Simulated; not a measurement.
# How far PBE and PBEsol part for CaF2

The reference is CaF2 in the fluorite structure (space group Fm-3m, No. 225; a = 5.511 Å).

(Cell as relaxed with PBE.)

Levels (PAW): PBE (420 eV, no SOC); PBEsol (420 eV, scalar-relativistic without spin-orbit coupling).

Each level relaxes its own structure.

| quantity | PBE | PBEsol |
|---|---|---|
| volume per atom | 13.95 Å³ | ? |
| lattice parameter a | 5.511 Å | ? |

Predict the PBEsol column.


- volume per atom, PBEsol: 13.27 Å³
- lattice parameter a, PBEsol: 5.421 Å

PBE's volume per atom lies 0.68 Å³ above PBEsol's (5.1 %); PBE's lattice parameter a lies 0.090 Å above PBEsol's (1.7 %). Neither level is exact; PBEsol is the comparison here, not a measurement.

No phonon test of stability was made.
